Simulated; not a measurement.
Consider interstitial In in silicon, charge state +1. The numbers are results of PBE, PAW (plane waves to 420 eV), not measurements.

64-site cell at the relaxed PBE lattice, a 2×2×2 k-point mesh shifted by half a step, smearing 0.01 eV, spin-restricted, no finite-size correction. Energies are static. The charge state is imposed; whether it is stable for some Fermi level was not computed. Sites that were not tried may lie lower.

Barriers: single points on a 3×3×3 k-point mesh shifted by half a step at the bands' geometries.

The step: several atoms move together, Si the farthest; the atom moves 1.41 Å along (0.15, 0.15, 0.15) of the unit cell; at the start the In atom holds a host Si site and a host atom stands off its site; at the end the In atom holds a host Si site and a host atom stands off its site; the moving atom starts with neighbours In at 2.44; 3 Si at 2.33 Å and ends with In at 2.51; 3 Si at 2.61, 3 Si at 2.61, 2 Si at 3.00, Si at 3.01 Å.

Question: Estimate the migration barrier of this step that PBE, PAW returns for this input.

Answer: 0.42 eV, the same both ways. At the saddle the moving atom has neighbours In at 2.52; 3 Si at 2.40, 2 Si at 2.96, Si at 2.96 Å. The program found a first-order saddle point.
